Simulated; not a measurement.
## Habitual settings against a tight run: Te (P1, 3 atoms in the cell)

Self-consistent single point.

```xyz
3
Lattice="4.6014 0.0000 0.0000 -2.3007 3.9849 0.0000 0.0000 0.0000 5.9001" Properties=species:S:1:pos:R:3 pbc="T T T"
Te     1.1765     0.0030     1.9757
Te    -0.5822     1.0050     3.9123
Te     1.7064     2.9769     0.0120
```

Computed with PBE, PAW files (plane waves).

Base settings: basis.ecutwfc = 30.9 Ry; kpoints.mp_grid.grid = 4 4 3; hamiltonian.xc = pbe; hamiltonian.pseudopotentials = {kind: paw} (the program's default PAW files); scf.occupations.method = gaussian; scf.occupations.width = 0.02 Ry.

Tight run (finer mesh or higher cutoff; not a proven limit): basis.ecutwfc: 30.9 Ry → 43.4 Ry; kpoints.mp_grid.grid: 4 4 3 → 6 6 5; scf.convergence.dr2_threshold: default (1e-07 eV) → 1e-09 eV. It gave pressure 0.91 GPa; largest force (vector length) 0.381 eV/Å.

Quick runs, as changes from the base:
- A: the base itself
- B: basis.ecutwfc: 30.9 Ry → 21.7 Ry; kpoints.mp_grid.grid: 4 4 3 → 4 4 4; hamiltonian.xc: pbe → lda; scf.convergence.dr2_threshold: default (1e-07 eV) → 0.0001 eV [LDA (PW92)]
- C: basis.ecutwfc: 30.9 Ry → 18.4 Ry; kpoints.mp_grid.grid: 4 4 3 → 1 1 1; scf.occupations.method: gaussian → methfessel_paxton; scf.convergence.dr2_threshold: default (1e-07 eV) → 0.0001 eV
- D: kpoints.mp_grid.grid: 4 4 3 → 4 4 4
- E: basis.ecutwfc: 30.9 Ry → 24.6 Ry; kpoints.mp_grid.grid: 4 4 3 → 2 2 2; scf.convergence.dr2_threshold: default (1e-07 eV) → 0.001 eV

Energies are extrapolated to zero smearing width, which holds to low order in the width alone.

Dashes: energy of B, another energy zero.

† marks runs with another functional, U, potentials or spin treatment: their distance from the tight run is not a convergence error alone.

The count of work is k-points × plane waves × bands × iterations; it is no time. 

Pressures in the table are the program's without its Pulay estimate, at a fixed set of plane waves; the tight run's value above holds the estimate.

The starting cell comes from a database of computed structures (which also holds hypothetical and non-ambient phases and stackings), without a prior relaxation at this level. Its atoms were displaced at random from the sites of space group no. 152.

```csv
run,energy less tight (meV/atom),pressure less tight (GPa),largest miss in a force vector (eV/Å),count of work / tight
A,7.2,0.05,0.009,0.15
B†,–,-6.13,0.128,0.062
C,2708.5,-8.34,0.189,0.0020
D,0.4,-0.04,0.013,0.21
E,142.5,0.52,0.501,0.016
```

Among the runs at the tight run's level, the energy misses run from 0.4 to 2708.5 meV/atom.

Left out of this page: 1 run of the series outside the window shown, repeating another row's setting, or not comparable; 2 runs of the series with a known weakness of the program.

Keys are those of the program.
